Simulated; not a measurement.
The starting structures come from a database of crystals and need not be the phases stable at ambient conditions.

The decay constant κ of evanescent states in the gap governs leakage through a thin film.

```
CELL_PARAMETERS angstrom
      4.01340     0.00000     0.00000
      0.00000     4.01340     0.00000
      2.00670     2.00670     2.75276
ATOMIC_POSITIONS crystal
  Al 0.00000 0.00000 0.00000
  As 0.25000 0.75000 0.50000
```

Space group of this cell: I-4m2. The cell is strained (lengths along the current scaled by 0.97, ions clamped); by r2SCAN its mean pressure is 2.5 GPa.

Transport runs along the normal of the first two printed cell vectors, the (001) (indices of the unstrained crystal) plane of the conventional cell.

The gap is the functional's own, uncorrected, and κ follows it; spin-orbit coupling is left out. Mid-gap values are interpolated between the computed energies.

Q: Compute, with r2SCAN, the band gap and the smallest decay constant κ at mid-gap.

A: Gap 1.56 eV on a 12×12×12 mesh; κ = 0.146 1/Å, at the zone centre.
